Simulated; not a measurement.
InSe (P-6m2, No. 187; cell taken from a computed entry)

Computed with PBE (plane waves, PAW).

Numerical settings: plane-wave cutoff 500 eV, scalar-relativistic PAW data made under PBE.

Cell (relaxed at this level):

```
CELL_PARAMETERS angstrom
      4.08703     0.00000     0.00000
     -2.04352     3.53947     0.00000
      0.00000     0.00000    18.60088
ATOMIC_POSITIONS crystal
  In 0.00000 0.00000 0.57595
  In 0.00000 0.00000 0.42405
  In 0.33333 0.66667 0.92405
  In 0.33333 0.66667 0.07595
  Se 0.66667 0.33333 0.85561
  Se 0.66667 0.33333 0.14439
  Se 0.33333 0.66667 0.64439
  Se 0.33333 0.66667 0.35561
```

equilibrium volume per atom: 33.63 Å³/atom
lattice parameter a: 4.087 Å
lattice parameter c: 18.601 Å

Note: the relaxation could not lower the start's symmetry, so the cell can be a saddle point above a distorted one; the cell has widely spaced layers and the level no dispersion term, so their spacing and the moduli can rest on weak binding.

Spin–orbit coupling is not included.

Static lattice: no zero-point or thermal effects.

Cost on a shared machine: around 19 core-minutes (rough).

The program is an electronic-structure code.
